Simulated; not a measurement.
# A computed series for Pt: response to strain

Consider Pt in the fcc (Cu type) structure (space group Fm-3m, No. 225; a = 3.972 Å; relaxed with 0.1 eV smearing). Axes: x, y, z lie along the cube axes.

Strains are applied to the cell and any free atomic positions relax; under biaxial strain the out-of-plane vector relaxes too.

Calculations: PBE, without spin-orbit coupling.

Notes on the quantities. energy relative to the base: free energy F.

```csv
case,ratio −ε⊥/ε∥,energy relative to the base
base,–,0 meV/atom
"biaxial strain −3.00 %, plane normal [001], relaxed out of plane",?,+23 meV/atom
"biaxial strain −1.50 %, plane normal [001], relaxed out of plane",1.40,?
"biaxial strain −1.00 %, plane normal [001], relaxed out of plane",1.40,+2.3 meV/atom
"biaxial strain +0.50 %, plane normal [001], relaxed out of plane",–,+0.5 meV/atom
"biaxial strain +1.00 %, plane normal [001], relaxed out of plane",1.42,+2.0 meV/atom
"biaxial strain +1.50 %, plane normal [001], relaxed out of plane",1.43,?
"biaxial strain +2.00 %, plane normal [001], relaxed out of plane",1.44,+7.3 meV/atom
"biaxial strain +2.50 %, plane normal [001], relaxed out of plane",1.45,+11 meV/atom
"biaxial strain +3.00 %, plane normal [001], relaxed out of plane",1.45,+15 meV/atom
```

**Question.** Fill in the withheld entries from the trend.

**Answer.** 
- biaxial strain −3.00 %, plane normal [001], relaxed out of plane, ratio −ε⊥/ε∥: 1.41
- biaxial strain −1.50 %, plane normal [001], relaxed out of plane, energy relative to the base: +5.3 meV/atom
- biaxial strain +1.50 %, plane normal [001], relaxed out of plane, energy relative to the base: +4.3 meV/atom

No phonon test of stability was made. The final runs are not spin-polarised.
